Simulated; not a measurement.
The reference is an 8-atom supercell of C in the diamond structure (space group Fd-3m, No. 227; a = 3.572 Å) at its relaxed geometry.

(Cell as relaxed with PBE.)

Levels (PAW, earlier PAW set): PBE (420 eV, without spin-orbit coupling); r2SCAN (500 eV, spin-orbit coupling left out).

Each level relaxes its own structure.

One thing is altered: a neutral C interstitial (started 1.46 Å from the nearest host atom), atoms relaxed at fixed cell, starting from a slightly rattled geometry.

| quantity | PBE | r2SCAN |
|---|---|---|
| pressure | 110.7 GPa | [?] |
| final site of the added atom | 3 C at 1.27–1.38 Å | [?] |
| largest displacement of a host atom from its site in the perfect cell | 0.64 Å | [?] |

Given the PBE results, estimate those of r2SCAN.


- pressure, r2SCAN: 120.0 GPa
- final site of the added atom, r2SCAN: 3 C at 1.25–1.37 Å
- largest displacement of a host atom from its site in the perfect cell, r2SCAN: 0.63 Å

PBE's pressure lies 9.3 GPa below r2SCAN's; they disagree on the final site of the added atom. Neither level is exact; r2SCAN is the comparison here, not a measurement.

Other magnetic orders, which the real material may have, were not ruled out. In so small a cell the defect repeats every few ångströms: this is an ordered compound, not a dilute defect. A case with no gap was solved on a k-mesh chosen for an insulator, which is coarse for it. Starting moments died away, wholly or in part, for C interstitial (started 1.46 Å from the nearest host atom) and C interstitial (started 1.45 Å from the nearest host atom); another magnetic solution may exist.
